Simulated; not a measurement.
Surface: beta-cristobalite SiO2(111) with single silanols, 2x2 cell, lowest Si atoms H-capped and held; cell 10.3 x 10.3 Å at 60°; in-plane lattice constant set by hand; about 7 Å thick over its heavy atoms, 24 atoms held. All values below come from PBE-D3(BJ) (plane waves to 420 eV, PAW). k mesh 1 x 1 x 1. The slab states were run without spin polarisation. Slab thickness, cell and mesh are as stated and are not converged limits. Energies are static: no zero-point or thermal part. Relaxed states are local minima reached from one prepared geometry each.

End state of this step: GeH4 exchanges a ligand with a surface O-H group and H2 forms. Atoms near the product:

```
atom    x (Å)   y (Å)   z (Å)
------  -----  ------  ------
Si(4)   2.220   4.558   7.633
Si(8)   5.098   0.068   7.615
O(21)   3.995   1.163   7.123
O(29)   5.912   5.212   7.500
O(34)   6.583   0.722   7.495
O(50)   7.657   4.195   9.209
H(51)   5.201   2.439  10.080
O(52)   2.486   4.144   9.200
H(53)   2.460   4.874   9.835
O(54)   4.900  -0.308   9.200
H(55)   3.988  -0.299   9.523
Ge(a0)  7.253   5.275  10.597
H(a1)   4.620   2.896   9.938
H(a2)   5.726   5.370  10.715
H(a3)   7.883   6.655  10.323
H(a4)   7.898   4.588  11.808
```

**Question.** What energy does it take to move H2 into the gas, one a cell, with the surface relaxed behind it, and what are its closest contacts before it leaves?

**Answer.** 0.09 eV. Its closest contact to the surface is H(a1) to O(52) at 2.58 Å; no covalent or hydrogen bond holds it, so it is physisorbed.

The cristobalite slab is an idealised model of a hydroxylated silica surface, not a relaxed bulk phase.
